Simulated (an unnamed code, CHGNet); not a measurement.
**Enthalpy of formation of cubic perovskite CsHgCl₃ at several levels of theory**

No measured value is used here.

```csv
level (code),value (eV/atom)
CHGNet-r²SCAN (CHGNet),-1.461
LDA (unnamed code),-1.392
PBE (unnamed code),-1.209
rVV10 (unnamed code),-1.371
r²SCAN (unnamed code),-1.425
```

Density-functional levels without +SOC have no spin–orbit coupling, which shifts binding energies of heavy elements. CHGNet-r²SCAN: a reference is a gas molecule, outside the model's training data. CHGNet-r²SCAN, LDA, PBE, rVV10, r²SCAN: the relaxation could not lower the start's symmetry, so the cell can be a saddle point above a distorted one. CHGNet-r²SCAN, LDA, PBE, rVV10, r²SCAN: an element's reference phase differs from the standard state of thermochemical tables. Each level is taken at its own relaxed cell. The unnamed code's density-functional and Hartree–Fock values are scalar-relativistic unless marked +SOC, with PAW data made under PBE.

Machine-learned potentials (CHGNet-r²SCAN) are trained on DFT data, which may include these solids.

The unnamed code is a first-principles code.
